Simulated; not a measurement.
**SnS2, response to strain**

Take SnS2 in the CdI2 type structure (space group P-3m1, No. 164; a = 3.6609 Å, c = 5.9642 Å; layered, stacked along the Cartesian z axis) as the base. Axes: x lies along a and z along c of the hexagonal cell.

Strains are applied to the cell and any free atomic positions relax.

All numbers come from r2SCAN+rVV10 (plane waves to 500 eV, PAW, no spin-orbit coupling).

Candidates:
(a) uniaxial strain ε_xx = −0.84 %
(b) uniaxial strain ε_zz = +3.14 %
(c) tensor shear ε_xy = +3.91 %

Before the change:

* **Band gap**: 1.76 eV

Order them by band gap, highest first.

(b) uniaxial strain ε_zz = +3.14 % (1.87 eV), (a) uniaxial strain ε_xx = −0.84 % (1.76 eV), (c) tensor shear ε_xy = +3.91 % (1.36 eV)

Semilocal Kohn–Sham gaps tend to fall short of experiment. No phonon test of stability was made.

The program is a code for electronic structure.
